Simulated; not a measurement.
BP (I-4m2), PBE with spin-orbit coupling, rigid bands: Condition of this run: biaxial stress in (001) of -4 GPa (compression positive) (the target of the relaxation). band gap 1.01 eV, N_c = 1.32e19 cm⁻³ and N_v = 5.95e18 cm⁻³ at 300 K, conductivity masses along x (a = (0.00, 2.28, 2.25) Å; b = (2.28, 0.00, 2.25) Å; c = (2.28, 2.28, 0.00) Å) of 0.240 mₑ (electrons) and 0.349 mₑ (holes). Take k_BT = 0.02585 eV.

Question: What built-in voltage has an abrupt junction with N_A = 1e17 and N_D = 1e17 cm⁻³, all dopants ionised?

Answer: V_bi = E_g/e − (k_BT/e) ln(N_c N_v/(N_A N_D)) = 1.01 − 0.02585 × 8.97 = 0.78 V. It follows the computed gap one for one.

Question: What thermal injection velocity √(2k_BT/πm) limits a ballistic channel along the direction named?

Answer: 1.10e7 cm/s for electrons and 9.11e6 cm/s for holes, a ratio of √(m_h/m_e) = 1.21, for dilute carriers.

Question: Find the intrinsic carrier density and the intrinsic Fermi level.

Answer: n_i = √(N_c N_v) exp(−E_g/2k_BT) = 8.86e18 × exp(−19.53) = 2.9e10 cm⁻³. The level lies (k_BT/2) ln(N_v/N_c) = -10 meV from mid-gap (positive towards the conduction band). Each 0.1 eV added to the gap lowers n_i by a factor of 6.9.

Rigid, parabolic bands with the computed gap; masses take one relaxation time for all states. Geometry: cell and atoms relaxed with PBEsol.
